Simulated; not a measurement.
## Step by step: formation energy of Li(BC)2 (P-3m1) from the elements

This concerns the formation energy of Li(BC)2 (P-3m1) from the elements. Reaction: 2 B (R-3m) + 2 C (graphite) + Li (bcc) → Li(BC)2 (P-3m1). A negative value means that the right-hand side lies lower. The value is per atom of the solid.

Li(BC)2 (P-3m1), 5 atoms in the cell; this is a cell whose start was taken from, or built on, an entry of a structure database, and that this text hasn't matched to a measured one. Conventional cell: a = b = 2.7037 Å, c = 6.3316 Å, α = β = 90.00°, γ = 120.00°.

Setting: static, neutral cells (PAW) whose structures rest at the PBE+D3(BJ) level. The program runs with its default PAW set. Other levels take these structures. The lattices are those relaxed with PBE+D3(BJ), so at other levels the solids can be strained, which adds to the spread.

Total energies of the cells in eV, at zero smearing width. They compare only within one column; the weights balance every element.

| cell | atoms | weight | r2SCAN+D4 | RPBE |
|---|---|---|---|---|
| Li(BC)2 (P-3m1) | 5 | +6 | -1022.08477 | -1023.82073 |
| B (R-3m) | 12 | −1 | -1879.72173 | -1883.98291 |
| C (graphite) | 4 | −3 | -1006.96431 | -1008.87576 |
| Li (bcc) | 1 | −6 | -205.12501 | -205.42168 |

r2SCAN+D4: 6 × (-1022.08477) − (-1879.72173) − 3 × (-1006.96431) − 6 × (-205.12501) = -1.144 eV; dividing by 30 atoms gives -0.04 eV/atom.

RPBE: 6 × (-1023.82073) − (-1883.98291) − 3 × (-1008.87576) − 6 × (-205.42168) = 0.216 eV; dividing by 30 atoms gives 0.01 eV/atom.

What follows from the r2SCAN+D4 value: A formula unit of Li(BC)2 has 5 atoms, so it forms with -0.0381 × 5 = -0.191 eV, or -18.4 kJ/mol at 96.485 kJ/mol per eV.
